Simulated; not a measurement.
**Worked example: self-consistent single point of SrCd (Pm-3m, 2 atoms in the cell) in the unnamed code**

Computed with LDA (PW92), PAW files made with PBE (plane waves; the unnamed code).

The input file:

Unnamed-code input:
```yaml
# SrCd
crystal:
  lattice:
    - [4.035630, 0.000000, 0.000000]
    - [0.000000, 4.035630, 0.000000]
    - [0.000000, 0.000000, 4.035630]
  atoms:
    - { symbol: Sr, position: [0.500000, 0.500000, 0.500000] }
    - { symbol: Cd, position: [0.000000, 0.000000, 0.000000] }
basis:
  ecutwfc: 420.0
kpoints:
  mp_grid:
    grid: [11, 11, 11]
hamiltonian:
  xc: lda
  pseudopotentials:
    paw: { folder: ./paw }
    kind: paw
scf:
  occupations:
    method: fermi_dirac
    width: 0.1
output:
  forces: true
  eigenvalues: true
  stress: true
```

Output (repeated stretches shortened):

```
WARN dft: RAYON_NUM_THREADS=1 ignored (pool sized by the plan → 1); use --threads N
Pseudopotentials: kind: paw
Pseudopotential: Sr, paw, valence charge 10
Pseudopotential: Cd, paw, valence charge 20
Crystal: 2 atoms, lattice volume = 65.726 Å³
Basis set: ecut = 420 eV, 1309 PW (Γ)
Bands: 19, of which v1, the nominal top of the filled ones, is band 15 counted from 1 (14 counted from 0)
Symmetry: 48 space group operations
Space group: Pm-3m (ITA 221), of the structure as read, at distance tolerance 4.0e-5 Å
k-points: 56 of 1331
PAW frozen core: Sr, regenerated for the run's functional, and the local potential with it
PAW frozen core: Cd, regenerated for the run's functional, and the local potential with it
Initial density: superposition of atomic densities (chi_scale 0.1, normalization cell, long waves kept (reshape's long-wave potential 0.00 eV rms))
Initial wavefunctions: pseudopotential atomic-orbital guess
Eigensolver: davidson
Functional: x = slater, c = lda
SCF iter   1: F=—  HF=-11564.226655 eV  |F-HF|=—  |Δ(HF+E_count)|=         —  Δρ=6.13e-2  dr2=3.92e0  ethr=3.10e-3  ⟨swp⟩=7.7  Hψ=6036  notcnv=0
all-band conjugate gradients solve this SCF's bands
preconditioner: auto → Kerker (q_TF=auto, 2.394 Å⁻¹)
SCF iter   2: F=—  HF=-11563.206757 eV  |F-HF|=—  |Δ(HF+E_count)|=    1.02e0  Δρ=2.00e-2  dr2=6.44e-1  ethr=3.10e-3  ⟨swp⟩=2.8  Hψ=2593  notcnv=0
SCF iter   3: F=—  HF=-11562.997901 eV  |F-HF|=—  |Δ(HF+E_count)|=   2.09e-1  Δρ=9.71e-3  dr2=1.73e-1  ethr=2.15e-3  ⟨swp⟩=2.4  Hψ=1721  notcnv=0
SCF iter   4: F=—  HF=-11562.931724 eV  |F-HF|=—  |Δ(HF+E_count)|=   6.62e-2  Δρ=2.87e-3  dr2=7.49e-3  ethr=5.78e-4  ⟨swp⟩=2.8  Hψ=1734  notcnv=0
SCF iter   5: F=—  HF=-11562.929333 eV  |F-HF|=—  |Δ(HF+E_count)|=   2.39e-3  Δρ=6.22e-4  dr2=2.86e-4  ethr=2.50e-5  ⟨swp⟩=2.5  Hψ=2042  notcnv=0
SCF iter   6: F=—  HF=-11562.929331 eV  |F-HF|=—  |Δ(HF+E_count)|=   1.99e-6  Δρ=1.59e-4  dr2=2.51e-5  ethr=9.54e-7  ⟨swp⟩=2.7  Hψ=1867  notcnv=0
SCF iter   7: F=—  HF=-11562.929327 eV  |F-HF|=—  |Δ(HF+E_count)|=   3.82e-6  Δρ=3.47e-5  dr2=8.64e-7  ethr=8.36e-8  ⟨swp⟩=2.2  Hψ=1661  notcnv=0
SCF iter   8: F=-11562.929327 eV  HF=-11562.929327 eV  |F-HF|=5.23e-9  |Δ(HF+E_count)|=   1.43e-7  Δρ=8.37e-6  dr2=4.56e-8  ethr=3.33e-10  ⟨swp⟩=8.4  Hψ=5561  notcnv=0
SCF 1 converged in 8 iterations: F = -11562.929327 eV  dr2 = 4.56e-8
SCF converged after 8 iterations
Free energy (F): -11562.929327 eV
Harris-Foulkes:  -11562.929327 eV  (|F-HF|=5.23e-9)
Internal energy: -11562.879042 eV  (E = F + TS)
E sigma→0 (E₀):  -11562.904184 eV
Entropy (-TS):   -0.050285 eV (-25.143 meV/atom)
Fermi energy:    8.635331 eV
--- Per-component energies (eV) ---
  E_band       = -597.952619
  E_kinetic    = 673.336490
  E_local      = -4545.037971  (includes V_loc(G=0)·N_el)
  E_nonlocal   = 362.011150
  E_hartree    = 1931.888391
  E_xc         = -328.740873
  E_vxc        = -351.031413  (∫ρ·V_xc dr)
  E_paw        = -6554.154776  (= ΣΔE_a)
  E_vpaw       = -601.001258  (= ΣTr[D̂ρ^β])
  E_aug_tail   = 0.000259  (compensation charges beyond the density's cutoff)
  E_ewald      = -3103.242415
  E_core_change = 1.060704  (= ΣΔE_core)
  E_smearing   = -0.050285  (= −TS)
  E_closure    = 0.000000  (closes the sum)
  Σ components = -11562.929327   (vs F -11562.929327, Δ=0.00e0)
--- Forces (eV/Å), atoms counted from 1 ---
  atom   1  Sr    -0.00000000     0.00000000    -0.00000000
  atom   2  Cd     0.00000000    -0.00000000    -0.00000000
  max |Σ_I F_I| component: 3.02e-30 eV/Å
--- Stress (GPa, compression-positive) ---
       -2.559600       0.000000       0.000000
        0.000000      -2.559600       0.000000
        0.000000       0.000000      -2.559600
  P = ⅓ Tr σ = -2.5596 GPa (-25.596 kbar)
  The stress holds the Pulay correction. Without it, at fixed plane waves, as pw.x and ABINIT print it: P = -2.5669 GPa
--- Band table (eV; the first three rows and the last of 56) ---
  k-point 0: bands = ["-93.7604", "-54.8759", "-54.8759", "-54.8759", "-27.0645", "-9.0249", "-9.0249", "-9.0249", "0.0799", "0.0799", "0.2194", "0.2194", "0.2194", "2.8775", "9.9888", "9.9888", "12.5267", "12.5267", "12.5267"]
  k-point 1: bands = ["-93.7604", "-54.8759", "-54.8758", "-54.8758", "-27.0636", "-9.0426", "-9.0236", "-9.0236", "0.0819", "0.0929", "0.2170", "0.2170", "0.2203", "2.9720", "9.8370", "10.0142", "12.2442", "12.2442", "12.2785"]
  k-point 2: bands = ["-93.7604", "-54.8760", "-54.8758", "-54.8758", "-27.0613", "-9.0895", "-9.0202", "-9.0202", "0.0873", "0.1275", "0.2105", "0.2105", "0.2227", "3.2504", "9.2394", "10.0855", "11.7642", "11.7642", "12.2073"]
  k-point 55: bands = ["-93.7604", "-54.8762", "-54.8762", "-54.8762", "-27.0332", "-9.1791", "-9.1789", "-9.1789", "0.1388", "0.1437", "0.1437", "0.3404", "0.3404", "7.0945", "7.9676", "7.9676", "8.6178", "12.8319", "12.9949"]
```

The run converged in 8 iterations.

The starting cell comes from a database of computed structures (which also holds hypothetical and non-ambient phases and stackings), without a prior relaxation at this level. The unnamed code's pressure includes its estimate of the finite-basis (Pulay) stress.
